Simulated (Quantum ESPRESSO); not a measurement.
# A self-consistent single point of a (100) slab of Au (cut from a parent of space group no. 225; 4 atoms in the cell) with Quantum ESPRESSO

Method of the run: PBE, SSSP 1.1.2 efficiency (PBE) pseudopotentials (plane waves; Quantum ESPRESSO 7.5).

This input was run:

```fortran
&CONTROL
   calculation = 'scf'
   prefix = 'pwscf'
   outdir = './out'
   pseudo_dir = './'
   tprnfor = .true.
   tstress = .true.
/
&SYSTEM
   ibrav = 6
   celldm(1) = 5.6106233202
   celldm(3) = 7.496394425894
   nat = 4
   ntyp = 1
   ecutwfc = 60
   occupations = 'smearing'
   smearing = 'gaussian'
   degauss = 0.0099958
/
&ELECTRONS
   conv_thr = 1.0d-10
   mixing_beta = 0.4
/
ATOMIC_SPECIES
Au   196.9666  Au_ONCV_PBE-1.0.oncvpsp.upf
ATOMIC_POSITIONS {angstrom}
Au    0.0000000000    0.0000000000   10.0856029505
Au    1.4845070000    1.4845070000    7.9999978791
Au    0.0000000000    0.0000000000   14.2569021209
Au    1.4845070000    1.4845070000   12.1712970495
K_POINTS {automatic}
10 10 1  0 0 0
```

Log, with long lists cut:

```
     G-vector sticks info
     --------------------
     sticks:   dense  smooth     PW     G-vecs:    dense   smooth      PW
     Sum         593     593    185                83143    83143   13963

     bravais-lattice index     =            6
     lattice parameter (alat)  =       5.6106  a.u.
     unit-cell volume          =    1323.9932 (a.u.)^3
     number of atoms/cell      =            4
     number of atomic types    =            1
     number of electrons       =        76.00
     number of Kohn-Sham states=           46
     kinetic-energy cutoff     =      60.0000  Ry
     charge density cutoff     =     240.0000  Ry
     scf convergence threshold =      1.0E-10
     mixing beta               =       0.4000
     number of iterations used =            8  plain     mixing
     Exchange-correlation= PBE
                           (   1   4   3   4   0   0   0)

     crystal axes: (cart. coord. in units of alat)
               a(1) = (   1.000000   0.000000   0.000000 )
               a(2) = (   0.000000   1.000000   0.000000 )
               a(3) = (   0.000000   0.000000   7.496394 )

     reciprocal axes: (cart. coord. in units 2 pi/alat)
               b(1) = (  1.000000  0.000000  0.000000 )
               b(2) = (  0.000000  1.000000  0.000000 )
               b(3) = (  0.000000  0.000000  0.133397 )

     ./Au_ONCV_PBE-1.0.oncvpsp.upf
     Pseudo is Norm-conserving, Zval = 19.0
     Using radial grid of 1278 points,  8 beta functions with:

     atomic species   valence    mass     pseudopotential
     Au               19.00   196.96660     Au( 1.00)

     16 Sym. Ops., with inversion, found ( 8 have fractional translation)

   Cartesian axes

     site n.     atom                  positions (alat units)
         1        Au     tau(   1) = (   0.0000000   0.0000000   3.3969537  )
         2        Au     tau(   2) = (   0.5000000   0.5000000   2.6944965  )
         3        Au     tau(   3) = (   0.0000000   0.0000000   4.8018979  )
         4        Au     tau(   4) = (   0.5000000   0.5000000   4.0994408  )

     number of k points=    21  Gaussian smearing, width (Ry)=  0.0100
                       cart. coord. in units 2pi/alat
        k(    1) = (   0.0000000   0.0000000   0.0000000), wk =   0.0200000
        k(    2) = (   0.0000000   0.1000000   0.0000000), wk =   0.0800000
        k(    3) = (   0.0000000   0.2000000   0.0000000), wk =   0.0800000
   [... 18 lines left out ...]

     Dense  grid:    83143 G-vectors     FFT dimensions: (  30,  30, 216)

     Initial potential from superposition of free atoms

     starting charge      75.9996, renormalised to      76.0000

     negative rho (up, down):  1.467E-06 0.000E+00

     Self-consistent Calculation

     iteration #  1     ecut=    60.00 Ry     beta= 0.40
     Davidson diagonalization with overlap
     ethr =  1.00E-02,  avg # of iterations =  6.7

     Threshold (ethr) on eigenvalues was too large:
     Diagonalizing with lowered threshold

     Davidson diagonalization with overlap
     ethr =  1.08E-04,  avg # of iterations =  4.7

     negative rho (up, down):  4.715E-07 0.000E+00

     total energy              =   -1098.59321084 Ry
     estimated scf accuracy    <       0.07792137 Ry

     iteration #  2     ecut=    60.00 Ry     beta= 0.40
     Davidson diagonalization with overlap
     ethr =  1.03E-04,  avg # of iterations =  6.0

     negative rho (up, down):  2.252E-07 0.000E+00

     total energy              =   -1098.59505030 Ry
     estimated scf accuracy    <       0.08647363 Ry

     iteration #  3     ecut=    60.00 Ry     beta= 0.40
     Davidson diagonalization with overlap
     ethr =  1.03E-04,  avg # of iterations =  3.0

     negative rho (up, down):  1.252E-07 0.000E+00

     total energy              =   -1098.60895376 Ry
     estimated scf accuracy    <       0.05931407 Ry

   [... 7 blocks of this kind left out ...]

     iteration # 11     ecut=    60.00 Ry     beta= 0.40
     Davidson diagonalization with overlap
     ethr =  5.35E-12,  avg # of iterations =  2.0

     total energy              =   -1098.61433801 Ry
     estimated scf accuracy    <          1.3E-10 Ry

     iteration # 12     ecut=    60.00 Ry     beta= 0.40
     Davidson diagonalization with overlap
     ethr =  1.72E-13,  avg # of iterations =  2.4

     End of self-consistent calculation

          k = 0.0000 0.0000 0.0000 ( 10327 PWs)   bands (ev):

  -101.5816-101.5764-101.1433-101.1433 -52.9306 -52.8565 -52.8565 -52.8547
   -52.8248 -52.8248 -52.4269 -52.4269 -52.4268 -52.4268 -52.3993 -52.3988
    -4.6736  -3.2059  -2.2137  -2.0349  -1.9532  -1.4351  -0.7889  -0.4641
    -0.1765  -0.1765   0.5537   0.5949   0.5949   0.7512   1.0070   1.0647
     1.4121   1.5023   1.5023   1.8538   1.9676   2.0761   2.0761   3.5036
     5.3634   8.6897   8.7038   9.9421  10.6206  12.8515

          k = 0.0000 0.1000 0.0000 ( 10342 PWs)   bands (ev):

  -101.5813-101.5763-101.1431-101.1431 -52.9290 -52.8708 -52.8550 -52.8487
   -52.8326 -52.8249 -52.4345 -52.4345 -52.4263 -52.4263 -52.3987 -52.3983
    -4.4686  -3.0371  -2.0897  -1.9111  -1.8138  -1.3296  -0.7349  -0.3781
    -0.2164  -0.1444   0.2189   0.4901   0.5595   0.8608   1.0298   1.1380
     1.1985   1.3328   1.6692   1.7234   1.8900   1.9780   2.1120   3.8594
     5.8576   8.8244   8.8833  10.1193  10.6728  12.4650

   [... 19 blocks of this kind left out ...]

     the Fermi energy is     3.8294 ev

!    total energy              =   -1098.61433801 Ry
     estimated scf accuracy    <          6.5E-11 Ry
     smearing contrib. (-TS)   =      -0.00104655 Ry
     internal energy E=F+TS    =   -1098.61329146 Ry

     The total energy is F=E-TS. E is the sum of the following terms:
     one-electron contribution =   -6867.29015747 Ry
     hartree contribution      =    3423.82773879 Ry
     xc contribution           =    -101.23998224 Ry
     ewald contribution        =    2446.08910945 Ry

     convergence has been achieved in  12 iterations

     Forces acting on atoms (cartesian axes, Ry/au):

     atom    1 type  1   force =     0.00000000    0.00000000   -0.00263354
     atom    2 type  1   force =     0.00000000    0.00000000    0.01243649
     atom    3 type  1   force =     0.00000000    0.00000000   -0.01243649
     atom    4 type  1   force =     0.00000000    0.00000000    0.00263354

     Total force =     0.017978     Total SCF correction =     0.000116

          total   stress  (Ry/bohr**3)                   (kbar)     P=      -26.23
  -0.00021490   0.00000000   0.00000000          -31.61        0.00        0.00
   0.00000000  -0.00021490   0.00000000            0.00      -31.61        0.00
   0.00000000   0.00000000  -0.00010509            0.00        0.00      -15.46

   JOB DONE.
```

The run converged in 12 iterations.

The starting cell comes from a database of computed structures (which also holds hypothetical and non-ambient phases and stackings), without a prior relaxation at this level. The slab is cut from that crystal, and its faces are unrelaxed. Its lattice was rescaled in the plane by a random factor within 2.5 % of one.

Cost on one core of a shared machine: roughly 5 min.
